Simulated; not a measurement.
By hand: formation energy of AlSi3P (Cc) from the elements

We look at the formation energy of AlSi3P (Cc) from the elements. Reaction: P (black phosphorus) + Al (fcc) + 3 Si (diamond) → AlSi3P (Cc). Negative: the products are lower in energy. The value is per atom of the solid.

AlSi3P (Cc), 10 atoms in the cell; this is a structure built by hand that this text hasn't matched to a measured one. Conventional cell: a = 12.124 Å, b = 5.483 Å, c = 8.583 Å, α = γ = 90.00°, β = 134.76°.

Setting: static, neutral cells (PAW) whose structures rest at the PBE+D3(BJ) level. The program runs with its default PAW set.

Total energies of the cells in eV, at zero smearing width. They compare only within one column; the weights balance every element.

```
cell                  atoms  weight   PBE+D3(BJ)
--------------------  -----  ------  -----------
AlSi3P (Cc)              10      +2  -6404.90740
P (black phosphorus)      4      −1  -3024.16021
Al (fcc)                  1      −4   -537.84798
Si (diamond)              2      −6  -1272.24291
```

PBE+D3(BJ): 2 × (-6404.90740) − (-3024.16021) − 4 × (-537.84798) − 6 × (-1272.24291) = -0.805 eV; dividing by 20 atoms gives -0.04 eV/atom.

What follows from the PBE+D3(BJ) value: A formula unit of AlSi3P has 5 atoms, so it forms with about -0.04 × 5 = -0.2 eV.
